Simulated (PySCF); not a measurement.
PySCF 2.14.0, BP86/def2-svp, df: Ga(Me)3(AsH3) ([AsH3].[CH3][Ga]([CH3])[CH3]), 17 atoms. The geometry is a generated start, not checked to be a minimum at this level.

| Item | Value |
|---|---|
| task | energy |
| method | bp86 |
| basis | def2-svp |
| two-electron scheme | density fitting |
| mol.max_memory | 3000 MB |
| mf.max_cycle | 100 |
| mf.conv_tol | 1e-09 (default) |
| mf.grids.level | 3 (default) |
| basis functions | 166 |
| grid points | 201384 |

```xyz
17

Ga    -0.5500     0.4031     0.5231
C      0.1211     2.2360    -0.0814
H      0.9606     2.1352    -0.7773
H      0.4686     2.8392     0.7635
H     -0.6624     2.8047    -0.5930
C      0.2405    -0.4791     2.1881
H      0.6161     0.2613     2.9017
H      1.0793    -1.1321     1.9220
H     -0.5008    -1.0937     2.7092
C     -2.1391    -0.4546    -0.4347
H     -2.9007     0.2890    -0.6928
H     -2.6222    -1.2204     0.1816
H     -1.8203    -0.9325    -1.3694
As     1.5330    -1.0916    -1.3918
H      2.1756    -0.5168    -2.6168
H      1.1646    -2.3037    -2.1871
H      2.8363    -1.7440    -1.0450
```

With the defaults (mf.DIIS = CDIIS, mf.diis = true, newton = off, mf.damp = 0, mf.diis_start_cycle = 1, mf.init_guess = minao, mf.diis_space = 8) it converges in 12 Fock builds. One run each on 2 threads, 1 BLAS thread, with these changes:
- newton = Hessian by the SCF's own integrals
- mf.diis = false
- mf.diis_space = 12
- mf.init_guess = sap
- mf.damp = 0.3, mf.diis_start_cycle = 4
- mf.DIIS = EDIIS
- mf.diis = false, mf.damp = 0.7, mf.diis_start_cycle = 999
- mf.init_guess = 1e
- mf.DIIS = ADIIS

**Question.** Name the settings that don't reach the solution of the defaults.

**Answer.** No convergence: mf.DIIS = EDIIS; mf.diis = false (the run ends without SCF convergence in 100 cycles). The rest reach the solution of the defaults.

```json
[
 {"setting": "the defaults", "Fock builds": "12", "end": "same solution"},
 {"setting": "mf.diis_space = 12", "Fock builds": "12", "end": "same solution"},
 {"setting": "mf.damp = 0.3, mf.diis_start_cycle = 4", "Fock builds": "15", "end": "same solution"},
 {"setting": "mf.DIIS = ADIIS", "Fock builds": "17", "end": "same solution"},
 {"setting": "mf.init_guess = sap", "Fock builds": "18", "end": "same solution"},
 {"setting": "mf.diis = false, mf.damp = 0.7, mf.diis_start_cycle = 999", "Fock builds": "24", "end": "same solution"},
 {"setting": "newton = Hessian by the SCF's own integrals", "Fock builds": "29", "end": "same solution"},
 {"setting": "mf.init_guess = 1e", "Fock builds": "30", "end": "same solution"},
 {"setting": "mf.DIIS = EDIIS", "Fock builds": "101", "end": "no convergence"},
 {"setting": "mf.diis = false", "Fock builds": "101", "end": "no convergence"}
]
```

Under newton the count holds the products with the orbital Hessian.
